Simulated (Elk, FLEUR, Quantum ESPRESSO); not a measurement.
One structure in several programs: ErCo2B2 (I4/mmm, 5 atoms in the cell)

Self-consistent single point.

```
Er(CoB)2
1.0
   -1.75908     1.75908     4.60170
    1.75908    -1.75908     4.60170
    1.75908     1.75908    -4.60170
Er Co B
1 2 2
Direct
  0.00000   0.00000   0.00000
  0.75000   0.25000   0.50000
  0.25000   0.75000   0.50000
  0.35024   0.35024   0.00000
  0.64976   0.64976   0.00000
```
Moments meant for the start (each program seeds them in its own way; μB, in the order of the atoms Er Co Co B B): 3.0 0.0 0.0 0.0 0.0.

All programs got the same cell, k-point mesh and kind of occupations; the starting moment on Er differed (FLEUR began from 2.0 μB) (in FLEUR's words: jspins = 2; fermiSmearingEnergy = 0.00183747 Htr; mesh (inpgen div1-3) = 7 7 7); potentials, basis and cutoffs are each program's usual ones.

```csv
code,model,size of the net moment (μB/atom),cutoff
FLEUR,"PBEsol, all-electron FLAPW (FLEUR), scalar-relativistic valence",0.50,Kmax 4.7 1/bohr
Elk,"PBEsol, all-electron FP-LAPW, Elk's shipped species files, APW+lo basis with extra local orbitals",0.50,rgkmax 8
Quantum ESPRESSO,"PBEsol, SSSP 1.1.2 efficiency (PBE) pseudopotentials",0.51,50 Ry
```

The spread over the programs that give each value: size of the net moment within 0.01 μB/atom.

The starting cell comes from a database of computed structures (which also holds hypothetical and non-ambient phases and stackings), without a prior relaxation at this level. On FLEUR's run: Spin-orbit coupling is off. With one magnetic atom in the cell only a parallel order is possible. With U or open f shells several self-consistent states can exist. The f electrons are in the valence without U or exact exchange, which can misplace them near the Fermi level. Spin-orbit terms, which matter for f shells, are left out, so the moments are spin moments only, without the large orbital part of Er. Values depend on the basis (sphere radii, cutoffs, local orbitals), which need not be converged.

Q: Why do the programs differ, and what cannot be compared?

A: Differences of this kind can come from the potentials, where these differ, and from what each basis and cutoff leave unconverged. The valence holds different numbers of electrons (FLEUR 58, Quantum ESPRESSO 62). The zero of total energies and Fermi levels follows the potentials and each program's conventions, so they are not compared here. FLEUR and Elk treat all electrons, but the usual bases taken here (sphere radii, linearisation, local orbitals, empty states) were not tested for convergence, so the values are no reference for the others. Site moments depend on each program's spheres or projections; the total moment of the cell does not.

Left out of this page: unnamed code (unsound by tests on forces, stress, charge or solver warnings).
